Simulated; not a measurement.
We consider PbS (Cmcm, No. 63, 4 atoms in the cell; start mp-1018115; high-pressure phase), described by PBEsol (plane waves, PAW).

Settings: plane-wave cutoff 520 eV, 8×8×8 k mesh, Fermi–Dirac smearing 0.01 eV, scalar-relativistic PAW data made under PBE.

Cell (relaxed at this level):

```cif
data_Pb2S2
_chemical_formula_sum 'Pb2 S2'
_space_group_name_H-M_alt 'P 1'
_space_group_IT_number 1
_cell_length_a 6.14616
_cell_length_b 6.14616
_cell_length_c 4.23516
_cell_angle_alpha 90.000
_cell_angle_beta 90.000
_cell_angle_gamma 141.050
loop_
_space_group_symop_operation_xyz
  'x, y, z'
loop_
_atom_site_label
_atom_site_type_symbol
_atom_site_fract_x
_atom_site_fract_y
_atom_site_fract_z
_atom_site_occupancy
Pb1 Pb 0.87308 0.12692 0.75000 1
Pb2 Pb 0.12692 0.87308 0.25000 1
S1 S 0.64112 0.35888 0.75000 1
S2 S 0.35888 0.64112 0.25000 1
```

Q: Estimate the band gap, Γ–Γ gap and bulk modulus that the calculation returns.

A: 
- band gap: 0.97 eV (on the SCF k mesh)
- Γ–Γ gap: 5.14 eV
- bulk modulus: 37.2 GPa

Note: the relaxation could not lower the start's symmetry, so the cell can be a saddle point above a distorted one; the bulk modulus is −V dP/dV from two relaxed cells at ±2 % in volume.

Spin–orbit coupling is not included; with these elements it can move the gap by several tenths of an eV or more.

The computed numbers hold no vibrational or temperature effects.

The result took very roughly 70 core-seconds.

A start named mp-… is a Materials Project structure, which need not be a measured phase.

The program is a code for electronic structure.
